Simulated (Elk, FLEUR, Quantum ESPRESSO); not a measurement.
Code comparison for LiGdS₂ (P4/mmm, 4 atoms in the cell)

Self-consistent single point.

```
CELL_PARAMETERS angstrom
      3.95018     0.00000     0.00000
      0.00000     3.95018     0.00000
      0.00000     0.00000     5.35616
ATOMIC_POSITIONS crystal
  Li 0.00000 0.00000 0.00000
  Gd 0.50000 0.50000 0.50000
  S  0.00000 0.00000 0.50000
  S  0.50000 0.50000 0.00000
```
Moments meant for the start (each program seeds them in its own way; μB, in the order of the atoms Li Gd S S): 0.0 7.0 0.0 0.0.

All programs got the same cell, k-point mesh and kind of occupations, and the same starting moments (in Quantum ESPRESSO's words: occupations = smearing; smearing = fd; degauss = 0.00147 Ry; nspin = 2; K_POINTS = automatic 7 7 5 0 0 0); potentials, basis and cutoffs are each program's usual ones.

| code | model | gap on the mesh (eV) | size of the net moment (μB/atom) | cutoff |
|---|---|---|---|---|
| Quantum ESPRESSO | PBEsol, SSSP 1.1.2 efficiency (PBE) pseudopotentials | 0.112 | 1.75 | 50 Ry |
| Elk | PBEsol, all-electron FP-LAPW, Elk's shipped species files, APW+lo basis with extra local orbitals | 0.152 | 1.75 | rgkmax 8 |
| FLEUR | PBEsol, all-electron FLAPW (FLEUR), scalar-relativistic valence | 0.169 | 1.75 | Kmax 4 1/bohr |

Gaps are read on the mesh.

The spread over the programs that give each value: gap on the mesh within 0.057 eV; size of the net moment within 0.00 μB/atom.

The starting cell comes from a database of computed structures (which also holds hypothetical and non-ambient phases and stackings), without a prior relaxation at this level. On Quantum ESPRESSO's run: Spin-orbit coupling is off. With one magnetic atom in the cell only a parallel order is possible. With U or open f shells several self-consistent states can exist. The f electrons are in the valence without U or exact exchange, which can misplace them near the Fermi level. Spin-orbit terms, which matter for f shells, are left out.

Why do the programs differ, and what cannot be compared?

Differences of this kind can come from the potentials, where these differ, and from what each basis and cutoff leave unconverged. The valence holds different numbers of electrons (Quantum ESPRESSO 33, FLEUR 31). The zero of total energies and Fermi levels follows the potentials and each program's conventions, so they are not compared here. Elk and FLEUR treat all electrons, but the usual bases taken here (sphere radii, linearisation, local orbitals, empty states) were not tested for convergence, so the values are no reference for the others. Site moments depend on each program's spheres or projections; the total moment of the cell does not.

Left out of this page: unnamed code (with a known weakness of the program).
